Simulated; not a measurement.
Ag3SI (Pm-3m, No. 221, 5 atoms in the cell; start mp-558189), treated with PBEsol (plane waves, PAW).

Numerical settings: plane-wave cutoff 520 eV, 8×8×8 k mesh, Fermi–Dirac smearing 0.01 eV, no spin polarisation, scalar-relativistic PAW data made under PBE.

Cell (relaxed at this level):

```xyz
5
Lattice="4.8690 0.0000 0.0000 0.0000 4.8690 0.0000 0.0000 0.0000 4.8690" Properties=species:S:1:pos:R:3 pbc="T T T"
Ag     2.4345     2.4345     0.0000
Ag     0.0000     2.4345     2.4345
Ag     2.4345     0.0000     2.4345
S      2.4345     2.4345     2.4345
I      0.0000     0.0000     0.0000
```

**Question.** Predict the band gap, smallest direct gap on the k points sampled and direct gap at Γ.

**Answer.** 
* **band gap**: 0.71 eV
* **smallest direct gap on the k points sampled**: 0.88 eV
* **direct gap at Γ**: 2.45 eV

Spin–orbit coupling is not included.

A start named mp-… is a Materials Project structure, which need not be a measured phase.
